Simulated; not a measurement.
## SrZrO3 (I4/mcm, No. 140, 10 atoms in the cell; start mp-5076; another space group than a measured phase of this formula): band gap by level of theory

No measured value is used here.

```tsv
level (code)	value (eV)
LDA	3.68
PBEsol+SOC	3.69
HSE06+SOC	5.27 (indirect)
PBE0	[?]
```

### Question
Complete the blanks.

### Answer

- PBE0, value (eV): 6.06

Computed values are for a static lattice. Levels without +SOC have no spin–orbit coupling; where heavier elements are present it shifts gaps, mostly down, and can invert bands.  PBEsol+SOC: the gap is read on the k mesh or supercell of the run alone and can be too large. Values are at the PBEsol cell. Cutoffs and k meshes differ between the levels. The program's density-functional and Hartree–Fock values are scalar-relativistic unless marked +SOC, with PAW data made under PBE.

A start named mp-… is a Materials Project structure, which need not be a measured phase.
